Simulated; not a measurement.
We consider cubic perovskite PbTiO₃ (cubic high-temperature phase), described by r²SCAN-D4 (PAW).

Numerical settings: plane-wave cutoff 560 eV, 8×8×8 k mesh, Fermi–Dirac smearing 0.01 eV, no spin polarisation, scalar-relativistic PAW data made under PBE.

A third-order Birch–Murnaghan fit to the energies gives V0 = 12.112 Å³/atom, B0 = 195 GPa, B′ = 4.3.

```
V (Å³/atom)  P (GPa)
-----------  -------
11.385         13.84
11.627             …
11.869          4.13
12.111          0.00
12.354         -3.71
12.596             …
12.838        -10.03
```

**Question.** Estimate the withheld pressures from this fit; the answers are the runs' own values.

**Answer.** 
- 11.627, P (GPa): 8.72
- 12.596, P (GPa): -7.04

The formula P = (3/2) B0 (x^(7/3) − x^(5/3)) [1 + (3/4)(B′ − 4)(x^(2/3) − 1)] with x = V0/V meets the computed pressures within 0.05 GPa when these rounded values are put in.

Measured, for comparison: equilibrium volume per atom 12.14 Å³/atom (0 K, cubic phase extrapolated to 0 K; as tabulated in Bilc et al. (2008), arXiv:0805.0753). Computed (rounded) less measured: equilibrium volume per atom -0.2 %.

Note: the relaxation could not lower the start's symmetry, so the cell can be a saddle point above a distorted one.

Spin–orbit coupling is not included; it can shift volumes and moduli of such heavy elements.

Static lattice: no zero-point or thermal effects.
